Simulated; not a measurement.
## LiTaO3 under a change: O on a Li site (antisite), symmetric start

The reference is a 20-atom supercell of LiTaO3 (space group R3c, No. 161; a = 5.140 Å, c = 13.771 Å (hexagonal axes)) at its relaxed geometry.

Modification: one Li atom is replaced by O, atoms relaxed at fixed cell.

Level of theory: PBEsol (plane waves to 420 eV, PAW, scalar-relativistic without spin-orbit coupling). k-mesh 5×4×5 (Γ-centred); smearing 0.01 eV (Fermi–Dirac).

```csv
quantity,base,changed,shift
gap of the supercell,3.80 eV,0.96 eV,-2.84 eV
energy gained by relaxation,–,0.33 eV,–
largest displacement of a host atom from its site in the perfect cell,–,0.15 Å,–
mean distance from the defect site to its nearest host atoms,2.04 Å,2.14 Å,+0.106 Å
```

Cost of the whole job for the changed cell (relaxation, final SCF and bands): very roughly 40 core-minutes.

Other magnetic orders, which the real material may have, were not ruled out. The cell is small, so the values are those of an ordered compound at a high defect concentration; dilute-limit values will differ. The O atom started on the ideal Li site, in a cell left without symmetry (P1), and moved off it freely; other starts, which might end lower, were not compared. Spin-orbit coupling, missing from the scalar runs, can matter with Ta. In the defect cell the two band edges lie in opposite spin channels, so its 0.96 eV is a spin-flip gap. The defect cell is spin-polarised and ends with 3.0 μB.

The program is a quantum-chemistry and plane-wave code.
